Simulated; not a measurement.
The (110) surface of zinc-blende ZnSe in its 1x1 cell (cut with top plane Se + Zn, bottom plane Se + Zn), outermost plane spacing 2.03 Å in the ideal cut

These are PBE (plane waves to 420 eV, PAW) values and carry that method's errors.

Slab: 14 atoms, Se7Zn7, 12.2 Å thick at the start; k 6x5x1, smearing 0.025 eV, dipole-corrected; all atoms relaxed; symmetry of the start imposed; no spin, no spin-orbit, no U.

```yaml
surface energy (mean of both faces): 0.31 J/m²
surface_energy_before_relaxation: 0.65 J/m²
ionisation potential (bulk valence edge below the top vacuum level): 5.67 eV
electron affinity (the ionisation potential less the bulk band gap): 4.53 eV
energy_released_by_relaxation: 0.99 eV
cost: about 11 core-minutes (a rough figure)
```
